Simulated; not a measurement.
Take Te (space group P3_121, No. 152; a = 4.624 Å, c = 5.903 Å; made of chains) as the base.

Computed with Kohn–Sham DFT with the r2SCAN functional, run with PAW and 500 eV plane waves, scalar-relativistic without spin-orbit coupling.

One change was made to it, and the crystal then relaxed from chains to a simple cubic structure (Pm-3m, one atom per cell), as it does for each of the options below. Results:

```tsv
quantity	base	after
band gap	0.55 eV	zero
volume per atom	36.44 Å³	19.28 Å³
```

Problem. Name the change that was made.
(A) Te → Ir
(B) Te → Pt
(C) Te → Ge

Solution. C, Te → Ge. For comparison, the volume per atom in the other runs: Te → Ir gives 16.60 Å³; Te → Pt gives 17.65 Å³.

Spin-orbit coupling, missing from the scalar runs, can matter with Te. Stability against distortions was not tested. As relaxed here, Ge, Ir and Pt are hypothetical phases, not in the database extracts checked. The final runs are not spin-polarised. Ge, Ir and Pt all left the parent's chain structure on relaxing and became simple cubic (Pm-3m), so the volumes compare different structure types with Te. No dispersion term is included, though the Te base is made of chains, so its spacings can come out too wide.
